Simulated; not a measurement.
# The (0001) surface of hcp Ti, top plane shifted to the other hollow (bottom of the slab: a bare face, its two planes held)

Calculation: PBE (plane waves to 420 eV, PAW).

Slab: 6 atoms, 12.2 Å thick at the start; k 15x15x1, smearing 0.1 eV, dipole-corrected; 2 atoms held, the rest relaxed; start symmetry kept, larger cells not searched; no spin, no spin-orbit, no U. In PBE it lies 0.06 eV a 1x1 cell over the lowest computed structure of the same composition (clean 1x1).

- work function of the top face = 4.38 eV
- energy released by relaxation = 0.42 eV (from a guessed start with the top plane too far out; it moved in by 0.57 Å, so this is not the relaxation energy of a bulk-cut surface)
- cost = roughly 80 core-seconds
